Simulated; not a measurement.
Input:

End structure of the (331) surface of germanium, Cl on a one-bond Ge at depth 0.3 Å, H on the other 5 dangling bonds (bottom of the slab: built like the top, H on every dangling bond, free):

```
CELL_PARAMETERS angstrom
      8.14587     0.00000     0.00000
      2.03647     8.87676     0.00000
      0.00000     0.00000    27.50000
ATOMIC_POSITIONS crystal
  Ge 0.13136 0.47471 0.35214
  Ge 0.63130 0.47469 0.35210
  Ge 0.84312 0.62755 0.36365
  Ge 0.34310 0.62763 0.36364
  Ge 0.97304 0.10754 0.40009
  Ge 0.47326 0.10735 0.40004
  Ge 0.68409 0.26328 0.41057
  Ge 0.18435 0.26304 0.41052
  Ge 0.81581 0.73699 0.44635
  Ge 0.31569 0.73704 0.44635
  Ge 0.52639 0.89455 0.45842
  Ge 0.02634 0.89459 0.45841
  Ge 0.65789 0.36842 0.49399
  Ge 0.15789 0.36842 0.49399
  Ge 0.36842 0.52632 0.50601
  Ge 0.86842 0.52632 0.50601
  Ge 0.50077 0.00001 0.54208
  Ge 0.99934 0.99958 0.54215
  Ge 0.21081 0.15655 0.55358
  Ge 0.71043 0.15846 0.55389
  Ge 0.34205 0.63257 0.58938
  Ge 0.84197 0.63143 0.58916
  Ge 0.05259 0.78660 0.60043
  Ge 0.55397 0.78723 0.60029
  Ge 0.18152 0.27437 0.63562
  Ge 0.68343 0.26562 0.63688
  Ge 0.89093 0.42212 0.64846
  Ge 0.39784 0.42263 0.64852
  H  0.14792 0.40862 0.29968
  H  0.64776 0.40875 0.29962
  H  0.81065 0.75821 0.32587
  H  0.31023 0.75832 0.32588
  H  0.98927 0.04301 0.34738
  H  0.48932 0.04269 0.34734
  H  0.03462 0.84985 0.65309
  H  0.54047 0.84998 0.65301
  Cl 0.22760 0.09134 0.69103
  H  0.71570 0.13550 0.67460
  H  0.87672 0.48776 0.70088
  H  0.37938 0.48766 0.70101
```

Slab: 40 atoms, 11.2 Å thick at the start with caps and adatoms (thin: gaps and levels are the slab's own); k 4x4x1, smearing 0.025 eV, dipole-corrected; 4 atoms held, the rest relaxed; no symmetry held; no spin, no spin-orbit, no U. In PBE it is, or lies within 0.01 eV a 1x1 cell of, the lowest of the 2 structures of its composition computed so far; larger cells were not tried.

### Question
What is the computed gap of the slab on its k-mesh (PBE)?

### Answer
0.64 eV

### Question
Estimate the highest filled level below the top vacuum level that PBE returns for this input.

### Answer
4.85 eV
